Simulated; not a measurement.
Start from Pb in the fcc (Cu type) structure (space group Fm-3m, No. 225; a = 5.040 Å; relaxed with 0.1 eV smearing). Axes: x, y, z lie along the cube axes.

Computed with PBE, no spin-orbit coupling.

Base values:

| Quantity | Value |
|---|---|
| Shortest interatomic distance | 3.564 Å |

The change: a pure shear with ε_yz = ε_zy = 0.0058, atoms relaxed at fixed cell.

Task: What happens to the shortest interatomic distance?

Result: The shortest interatomic distance falls by 0.021 Å (3.564 Å → 3.543 Å).

Task: What does the calculation give for the stress after the change?

Result: The stress (xx, yy, zz, yz, xz, xy; compression positive) is (0.0, 0.0, 0.0, -0.2, 0.0, 0.0) GPa.

Task: Estimate the effect on the energy relative to the base.

Result: The energy hardly moves.

The cells carry an imposed strain or load. Whether these cells are dynamically stable was not tested.
